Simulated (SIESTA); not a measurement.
## Converging the SCF threshold: PbI₂ (P3m1, 3 atoms in the cell)

```
PbI2
1.0
    2.29140    -3.96882     0.00000
    2.29140     3.96882     0.00000
    0.00000     0.00000     7.01490
Pb I
1 2
Direct
  0.00000   0.00000   0.00713
  0.33333   0.66667   0.26800
  0.66667   0.33333   0.73200
```

Method: GGA PBE, numerical atomic orbitals DZP, PseudoDojo PBE standard norm-conserving potentials (rewritten from UPF to PSML) (SIESTA 5.4.2).

Base settings: XC.functional = GGA; XC.authors = PBE; potentials = PseudoDojo PBE standard; PAO.BasisSize = DZP; PAO.EnergyShift = 0.01 Ry; MeshCutoff = 350 Ry; kgrid.MonkhorstPack = 6 6 4; OccupationFunction = FD; ElectronicTemperature = 10 meV; MaxSCFIterations = 150.

In this ladder: SCF.DM.Tolerance = default; SCF.DM.Converge = false; SCF.H.Converge = false; SCF.FreeE.Converge = true.

The mesh stays at the base's, so the ladder's end is converged at best in this setting alone.

Only quantities that move along the ladder and can be compared are tabulated.

The starting cell has typed, rounded lattice constants, without a prior relaxation at this level. Its lattice was rescaled by up to half a per cent. One atom was moved a little off its site on purpose. Spin-orbit coupling is off. Values carry the incompleteness of an atom-centred basis.

Steps (SCF.FreeE.Tolerance): 1.0E-01 eV; 1.0E-02 eV; 1.0E-03 eV; 1.0E-04 eV; 1.0E-05 eV; 1.0E-06 eV; 1.0E-07 eV; 1.0E-08 eV; 1.0E-10 eV; 1.0E-12 eV.

### Question
What is the coarsest SCF.FreeE.Tolerance that holds the gap on the mesh within 0.01 eV of the last step, with all finer ones?

### Answer
1.0E-04 eV; the step before is off by 0.016 eV.

### Question
What is the coarsest SCF.FreeE.Tolerance that holds the pressure within 0.05 GPa of the last step, with all finer ones?

### Answer
1.0E-04 eV; the step before is off by 0.07 GPa.

### Question
What is the coarsest SCF.FreeE.Tolerance that holds the forces within 0.005 eV/Å of the last step, with all finer ones?

### Answer
1.0E-04 eV; the step before is off by 0.011 eV/Å.

```tsv
SCF.FreeE.Tolerance	pressure (GPa)	largest difference of a force vector from the last step's (eV/Å)	gap on the mesh (eV)
1.0E-01 eV	-0.09	0.020	2.313
1.0E-02 eV	-0.08	0.011	2.309
1.0E-03 eV	-0.08	0.011	2.309
1.0E-04 eV	-0.01	0.001	2.324
1.0E-05 eV	-0.01	0.001	2.324
1.0E-06 eV	-0.01	0.000	2.325
1.0E-07 eV	-0.01	0.000	2.325
1.0E-08 eV	-0.01	0.000	2.325
1.0E-10 eV	-0.01	0.000	2.325
1.0E-12 eV	-0.01	0.000	2.325
```
